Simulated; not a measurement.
AlAs in the zinc blende structure (space group F-43m, No. 216)

```xyz
2
Lattice="0.0000 2.8383 2.8383 2.8383 0.0000 2.8383 2.8383 2.8383 0.0000" Properties=species:S:1:pos:R:3 pbc="T T T"
As     4.2574     4.2574     4.2574
Al     0.0000     0.0000     0.0000
```

Calculations: DFT with r2SCAN, PAW potentials and a 500 eV plane-wave cutoff, no spin-orbit coupling, earlier PAW set. k-mesh 10×10×10 (Γ-centred); smearing 0.05 eV (Fermi–Dirac).

The volume per atom is 22.86 Å³, the density is 3.70 g/cm³ and the band gap is 1.81 eV, indirect, Γ → X. The electron mass comes out as 0.82 mₑ along k, 0.24 mₑ across and the hole mass (degenerate bands, along [100]) is 0.14, 0.48, 0.48 mₑ. The lowest conduction-band minima above the VBM comes out as X along ⟨100⟩ 1.81 eV; L along ⟨111⟩ 2.62 eV; Γ 2.63 eV and the total energy is -2703.128 eV/atom (σ→0; compares only within this code and set-up).

Masses are band curvatures over ±0.01 Å⁻¹ around the edge. Along k means along the line from Γ to the band edge. Semilocal Kohn–Sham gaps tend to fall short of experiment. Whether these cells are dynamically stable was not tested.
